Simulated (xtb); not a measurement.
xtb 6.7.1, GFN2-xTB: Al(Me)3(MeCN) (CC#N.[CH3][Al]([CH3])[CH3]), 19 atoms. The geometry is a generated start, not checked to be a minimum at this level.

```json
{
  "method": "GFN2-xTB",
  "--acc": "1 (default)",
  "--etemp (K)": "300 (default)",
  "detailed input (--input)": "none: ANC optimiser, Lindh (1995) Hessian, microcycle=20, maxdispl=1.0, hlow=0.01 (default)",
  "basis_functions": "46",
  "valence_electrons": "40"
}
```

```xyz
19

Al     0.6059    -0.8762    -0.2930
C      1.8813     0.0915    -1.5009
H      2.3267    -0.5944    -2.2327
H      2.7216     0.5482    -0.9656
H      1.4237     0.8929    -2.0913
C      1.2455    -1.3946     1.5339
H      1.3774    -0.5460     2.2151
H      2.2243    -1.8862     1.4863
H      0.5832    -2.0995     2.0498
C     -0.8817    -1.9275    -1.1394
H     -1.7840    -1.3483    -1.3642
H     -1.2090    -2.7658    -0.5133
H     -0.5689    -2.3692    -2.0923
C     -1.9313     2.7588     0.9428
C     -1.1278     1.6386     0.5727
N     -0.4780     0.7429     0.2793
H     -2.9693     2.4445     1.0533
H     -1.8651     3.5245     0.1704
H     -1.5745     3.1657     1.8889
```

The structure is relaxed from this start with --opt LEVEL for the levels crude, sloppy, loose, lax, normal, tight, vtight, extreme, once each. Up to the end of the extreme run atoms move by at most 0.88 Å along an axis.

### Question
What is the loosest level that ends within 5 meV of the extreme run, and how many cycles does it take?

### Answer
normal: 35 cycles against 78, ending 2.1 meV above.

| level | cycles | energy above the extreme run (meV) | gradient norm (eV/Å) |
|---|---|---|---|
| crude | 1 | 37 | 0.16 |
| sloppy | 1 | 37 | 0.16 |
| loose | 1 | 37 | 0.16 |
| lax | 22 | 9.1 | 0.037 |
| normal | 35 | 2.1 | 0.024 |
| tight | 57 | 0.48 | 0.0063 |
| vtight | 78 | under 0.01 | 0.0023 |
| extreme | 78 | — | 0.0023 |
